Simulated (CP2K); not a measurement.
**Several settings converged on a (111) slab of SrF2 (cut from a parent of space group no. 225; 6 atoms in the cell)**

```
CELL_PARAMETERS angstrom
      4.08071     0.00000     0.00000
      2.04036     3.53400     0.00000
      0.00000     0.00000    18.99779
ATOMIC_POSITIONS crystal
  F  0.66667 0.66667 0.36846
  F  0.33333 0.33333 0.45615
  F  0.00000 0.00000 0.54385
  F  0.66667 0.66667 0.63154
  Sr 0.00000 0.00000 0.41231
  Sr 0.33333 0.33333 0.58769
```

Base method: CP2K with PBE, GPW, DZVP-MOLOPT-PBE-GTH basis, GTH-PBE potentials (POTENTIAL_UZH).

Base settings: CUTOFF = 550 Ry; REL_CUTOFF = 40 Ry; SMEAR/METHOD = FERMI_DIRAC; ELECTRONIC_TEMPERATURE = 232.09 K; KPOINTS/SCHEME = MONKHORST-PACK 3 3 1; XC_FUNCTIONAL = PBE; F/BASIS_SET = DZVP-MOLOPT-PBE-GTH-q7; F/POTENTIAL = GTH-PBE-q7; Sr/BASIS_SET = DZVP-MOLOPT-PBE-GTH-q10; Sr/POTENTIAL = GTH-PBE-q10.

Core times come from one kind of shared machine, to one figure; runs under 30 s give none.

**The vacuum**

The mesh stays at the base's, so the ladder's end is converged at best in this setting alone.

Only quantities that move along the ladder and can be compared are tabulated; forces are left out, as grid noise moves with the cell; the gap is left out too. The same noise scatters the free energies by about 2 meV/atom, so their ups and downs from 4 Å on are no effect of the vacuum.

```csv
vacuum between outermost atoms (Å),free energy less the last step's (meV/atom),core time / last (rough)
3.0,16.33,0.3
4.0,2.13,0.3
5.0,-1.13,0.4
6.0,0.41,0.3
7.0,1.98,0.4
8.0,0.12,0.2
10.0,-1.30,0.5
14.0,0.83,0.7
20.0,-1.30,0.6
30.0,0.00,1
```

Smallest vacuum between outermost atoms (Å) that holds the free energy within 5 meV/atom of the last step, with all finer ones: 4.0, at about 0.3 of the last step's time; the step before is off by 16 meV/atom.

**The k-point mesh**

Moved along: GAMMA_CENTERED.

Only quantities that move along the ladder and can be compared are tabulated.

| KPOINTS/SCHEME | free energy less the last step's (meV/atom) | largest difference of a force vector from the last step's (eV/Å) | gap on the mesh (eV) |
|---|---|---|---|
| MONKHORST-PACK 2 2 1 | 8.77 | 0.043 | 6.534 |
| MONKHORST-PACK 3 3 1 | 0.30 | 0.001 | 6.556 |
| MONKHORST-PACK 4 4 1 | 0.01 | 0.000 | 6.549 |
| MONKHORST-PACK 5 5 1 | 0.00 | 0.000 | 6.545 |
| MONKHORST-PACK 6 6 1 | 0.00 | 0.000 | 6.549 |
| MONKHORST-PACK 7 7 1 | 0.00 | 0.000 | 6.545 |
| MONKHORST-PACK 8 8 1 | 0.00 | 0.000 | 6.547 |
| MONKHORST-PACK 9 9 1 | 0.00 | 0.000 | 6.546 |
| MONKHORST-PACK 11 11 1 | 0.00 | 0.000 | 6.546 |
| MONKHORST-PACK 13 13 1 | 0.00 | 0.000 | 6.546 |
| MONKHORST-PACK 17 17 1 | 0.00 | 0.000 | 6.545 |

Coarsest KPOINTS/SCHEME that holds the forces within 0.01 eV/Å of the last step, with all finer ones: MONKHORST-PACK 3 3 1; the step before is off by 0.043 eV/Å.

Coarsest KPOINTS/SCHEME that holds the free energy within 0.5 meV/atom of the last step, with all finer ones: MONKHORST-PACK 3 3 1; the step before is off by 8.8 meV/atom.

**The cutoff of the density grid**

The mesh stays at the base's, so the ladder's end is converged at best in this setting alone.

Only quantities that move along the ladder and can be compared are tabulated; the gap is left out on so coarse a mesh.

```tsv
CUTOFF	free energy less the last step's (meV/atom)	largest difference of a force vector from the last step's (eV/Å)	core time / last (rough)
280 Ry	-17.66	0.299	0.2
330 Ry	-11.67	0.297	0.1
380 Ry	-9.38	0.404	0.2
470 Ry	-4.46	0.359	0.2
550 Ry	-2.27	0.175	0.4
660 Ry	0.19	0.184	0.4
820 Ry	-0.42	0.055	0.6
1100 Ry	0.00	0.000	1
```

Coarsest CUTOFF that holds the forces within 0.02 eV/Å: not settled: the last two steps still differ by 0.055 eV/Å, over half the tolerance, so the ladder does not show it.

Coarsest CUTOFF that holds the free energy within 1 meV/atom of the last step, with all finer ones: 660 Ry, at about 0.4 of the last step's time; the step before is off by 2.3 meV/atom.

On the base run: the starting cell has typed, rounded lattice constants, without a prior relaxation at this level. The slab is cut from that crystal, and its faces are unrelaxed. Its lattice was rescaled by up to half a per cent. Spin polarisation is off, which suits this closed-shell slab; a gap of a slab can lie between surface states. Values carry the incompleteness of an atom-centred basis.

Left out of this page: 1 run of the series outside the window shown, repeating another row's setting, or not comparable.
